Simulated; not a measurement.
Al on the Si site in alpha quartz: one set of geometries, relaxed with PBE, evaluated (PAW, plane waves to 420 eV, 500 eV under r2SCAN) with PBE, r2SCAN.

Cell and caveats: 72-site cell; 2×2×2 Γ-centred k-points; start: the Si site; charged states image-corrected; energies good to tenths of an eV; flagged in the runs: a doubtful potential alignment, a host whose relaxation on this sampling wasn't shown to rest, a strain field that reaches the edge of the cell.

```tsv
quantity	PBE	r2SCAN
host gap (eV)	5.68	6.32
ε(0/−1) above the VBM (eV)	0.73	0.81
neutral formation energy against fcc Al, silicon (eV)	2.45	2.70
largest moment on one atom at charge 0 (μB)	0.14	0.16
```

PBE narrows the gap by 0.64 eV against r2SCAN, the highest level run, and puts the one level, ε(0/−1), about 0.07 eV closer to the valence-band maximum, which is within the uncertainty of these energies. The small moments show that the hole of the neutral defect is spread over several atoms at both levels. Experiment finds it on a single oxygen next to Al at low temperature; semilocal functionals miss this through self-interaction, and the r2SCAN run also keeps the PBE geometry. So neither column describes the real, localised hole.

The program is a quantum-chemistry and plane-wave code.
